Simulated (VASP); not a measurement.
Si: shear stress against shear

Si (diamond, Fd-3m, 20.075 Å³/atom and stress up to 0.01 GPa in the relaxed cell, cube axes along x, y and z) under an engineering shear γ in the xy plane. PBEsol in VASP (plane waves, PAW), 480 eV, 10×10×10 Γ-centred mesh, Gaussian smearing 0.05 eV; ions are relaxed, or left where forces stay under 0.02 eV/Å, within the symmetry of each cell. Stress is positive for a compressed cell.

Here s stands for strain and y for shear stress.

```
strain (%)  shear stress (GPa)
----------  ------------------
0.00                      0.00
0.50                     -0.37
1.00                     -0.74
1.50                     -1.11
3.00                         ?
```

**Question.** Fit y against s with a straight line, and predict the withheld value at s = 3.00.

**Answer.** Means: s 0.75000, y -0.555. About the means, the sum of products is -0.92500 and the sum of squares of s is 1.2500; the slope is their ratio. Least squares gives y = 0.000 - 0.7400·s. Residuals (row less fit): 0.000, 0.000, 0.000, 0.000; standard error 0.000 (degrees of freedom: 2). The slope gives the elastic constant C44 of about 74 GPa; the rounding of the stresses, not the scatter about the line, limits its digits. At the withheld row, y = 0.000 - 0.7400 × 3.0 = -2.220 GPa. The calculation gives -2.22 GPa, which the fit meets to the printed digits. The row lies outside the fitted rows, so this is an extrapolation. The scatter of the fitted rows lies below the last printed digit.

Rows are the converged runs of the series near zero and its far end, less any whose ions stayed unrelaxed beside relaxed ones; series whose fitted rows scatter by over a few per cent of the range, as at a crossing or softening among them, aren't shown in this form. Most that stay on the fit to the last digits aren't either.
